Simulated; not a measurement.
A structure of ZrB2(0001), Zr-ended-slab (7 atoms) off equilibrium:

```
CELL_PARAMETERS angstrom
      3.16000     0.00000     0.00000
     -1.58000     2.73664     0.00000
      0.00000     0.00000    25.04000
ATOMIC_POSITIONS crystal
  Zr 0.00000 0.00000 0.35942
  Zr 0.00000 0.00000 0.50000
  Zr 0.00000 0.00000 0.64058
  B  0.33333 0.66667 0.42971
  B  0.66667 0.33333 0.42971
  B  0.33333 0.66667 0.57029
  B  0.66667 0.33333 0.57029
```

Computed with PBE+D3(BJ) (plane waves to 420 eV, PAW). No spin–orbit coupling. Its k-point mesh 18×18×1, Fermi–Dirac width 0.05 eV.

### Question
What forces act on the atoms (eV/Å, in the order given)?

### Answer
```csv
atom,Fx,Fy,Fz
Zr1,0.000,0.000,0.780
Zr2,0.000,0.000,0.000
Zr3,0.000,0.000,-0.780
B4,0.000,0.000,-0.323
B5,0.000,0.000,-0.323
B6,0.000,0.000,0.323
B7,0.000,0.000,0.323
```
